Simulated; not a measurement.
Input and output of a self-consistent single point for the (001) slab of Sn (cut from a parent of space group no. 227; 4 atoms in the cell) (unnamed code).

Method: PBE (plane waves, PAW; the unnamed code).

The change in words: vacuum of 4 angstrom (first run: 12 Å). Reference geometry:
```xyz
4
Lattice="4.6331 0.0000 0.0000 -4.6331 4.6331 0.0000 0.0000 0.0000 16.9275" Properties=species:S:1:pos:R:3 pbc="T T T"
Sn     0.0000     0.0000     7.6425
Sn     2.3166     0.0000     6.0000
Sn    -2.3166     2.3166    10.9275
Sn     0.0000     2.3166     9.2850
```

Reference input (self-consistent single point, DFT, PBE, plane waves, default PAW files): basis.ecutwfc = 420 eV; kpoints.mp_grid.grid = 10 10 1; hamiltonian.xc = pbe; hamiltonian.pseudopotentials = {kind: paw} (the program's default PAW files); scf.occupations.method = cold; scf.occupations.width = 0.2 eV. This run's input differs from it in these lines:

Unnamed-code input:
```diff
@@ -4,8 +4,8 @@
     - [-4.633127, 4.633127, 0.000000]
-    - [0.000000, 0.000000, 16.927500]
+    - [0.000000, 0.000000, 8.927494]
   atoms:
-    - { symbol: Sn, position: [0.000000, 0.000000, 0.451484] }
-    - { symbol: Sn, position: [0.500000, 0.000000, 0.354453] }
-    - { symbol: Sn, position: [0.000000, 0.500000, 0.645547] }
-    - { symbol: Sn, position: [0.500000, 0.500000, 0.548516] }
+    - { symbol: Sn, position: [0.000000, 0.000000, 0.408008] }
+    - { symbol: Sn, position: [0.500000, 0.000000, 0.224027] }
+    - { symbol: Sn, position: [1.000000, 0.500000, 0.775973] }
+    - { symbol: Sn, position: [0.500000, 0.500000, 0.591992] }
 basis:
```

Log, with long lists cut:

```
SCF iter   1: F=—  HF=-24094.832656 eV  |F-HF|=—  |Δ(HF+E_count)|=         —  Δρ=1.79e-3  dr2=1.66e-2  ethr=1.77e-3  ⟨swp⟩=6.2  Hψ=5333  notcnv=0
all-band conjugate gradients solve this SCF's bands
preconditioner: auto → LDOS
SCF iter   2: F=—  HF=-24094.829624 eV  |F-HF|=—  |Δ(HF+E_count)|=   3.03e-3  S|Δr|=    0.00e0  Δρ=1.08e-3  dr2=3.30e-3  ethr=2.96e-5  ⟨swp⟩=2.0  Hψ=2530  notcnv=0  defer=1
   [... lines left out ...]
SCF iter   5: F=—  HF=-24094.828970 eV  |F-HF|=—  |Δ(HF+E_count)|=   1.85e-5  S|Δr|=    0.00e0  Δρ=5.27e-5  dr2=9.40e-6  ethr=1.54e-7  ⟨swp⟩=3.0  Hψ=2281  notcnv=0  defer=1
SCF iter   6: F=—  HF=-24094.828970 eV  |F-HF|=—  |Δ(HF+E_count)|=   8.00e-7  S|Δr|=    0.00e0  Δρ=1.36e-5  dr2=3.85e-7  ethr=1.68e-8  ⟨swp⟩=2.0  Hψ=2204  notcnv=0  defer=1
SCF iter   7: F=-24094.828970 eV  HF=-24094.828970 eV  |F-HF|=4.03e-9  |Δ(HF+E_count)|=   5.05e-8  S|Δr|=    0.00e0  Δρ=2.25e-6  dr2=1.85e-8  ethr=1.79e-10  ⟨swp⟩=9.2  Hψ=5835  notcnv=0
SCF 1 converged in 7 iterations: F = -24094.828970 eV  dr2 = 1.85e-8
Stability not checked (fill_not_monotonic)
Free energy (F): -24094.828970 eV
Internal energy: -24094.841519 eV  (E = F + TS)
E sigma→0 (E₀):  -24094.833153 eV
Entropy (-TS):   0.012549 eV (3.137 meV/atom)
Fermi energy:    4.113926 eV
--- Forces (eV/Å), atoms counted from 1 ---
  atom   1  Sn     0.00000000     0.00000000    -0.38033747
  atom   2  Sn     0.00000000     0.00000000    -0.63327362
  atom   3  Sn     0.00000000     0.00000000     0.63327362
  atom   4  Sn     0.00000000     0.00000000     0.38033747
--- Stress (GPa, compression-positive) ---
        1.170854       0.000000       0.000000
        0.000000      -0.339753       0.000000
        0.000000       0.000000      -0.450237
  P = ⅓ Tr σ = 0.1270 GPa (1.270 kbar)
  The stress holds the Pulay correction. Without it, at fixed plane waves, as pw.x and ABINIT print it: P = 0.1098 GPa
```

The run converged in 7 iterations. Against the reference run the free energy goes down by 63.0 meV/atom and the largest force goes from 0.301 to 0.633 eV/Å.

The starting cell comes from a database of computed structures (which also holds hypothetical and non-ambient phases and stackings), without a prior relaxation at this level. The slab is cut from that crystal, and its faces are unrelaxed. Its lattice was rescaled in the plane by a random factor within 2.5 % of one.
